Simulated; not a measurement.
## Fermi-surface data of FeNi (P4/mmm)

```yaml
crystal:
  lattice:
    - [2.46467, 0.00000, 0.00000]
    - [0.00000, 2.46467, 0.00000]
    - [0.00000, 0.00000, 3.53775]
  atoms:
    - { symbol: Fe, position: [0.00000, 0.00000, 0.00000] }
    - { symbol: Ni, position: [0.50000, 0.50000, 0.50000] }
```

All values below come from PBEsol, rigid bands (plane waves, PAW, scalar-relativistic). Cell: cell and atoms relaxed with PBEsol. The run started spin-polarised and ended ferromagnetic, with 2.53 μB on Fe and 0.68 μB on Ni.

```
Quantity                                                                             Value
-----------------------------------------------  -----------------------------------------
density of states at the Fermi level                     1.24 states/(eV·cell), both spins
bare Sommerfeld coefficient                                      1.46 mJ/(mol of atoms·K²)
Drude plasma energy                                           6.5 (x), 6.5 (y), 6.2 (z) eV
root-mean-square Fermi velocity                                                  5.2e5 m/s
resistivity times τ                              11.5 (x), 11.5 (y), 12.9 (z) ×10⁻²² Ω·m·s
spin polarisation of the density of states                                           -0.26
spin polarisation of the conductivity (equal τ)                                       0.27
```

A metal at this level (no band gap); rigid bands, thermally averaged at 300 K, both spins. The ferromagnetic order is imposed at its 0 K moment, whatever the Curie temperature. Spin-orbit coupling is left out. τ is one relaxation time for all states.

Formula and space group known from diffraction (Crystallography Open Database), not checked to be the room-temperature form: FeNi (P4/mmm).
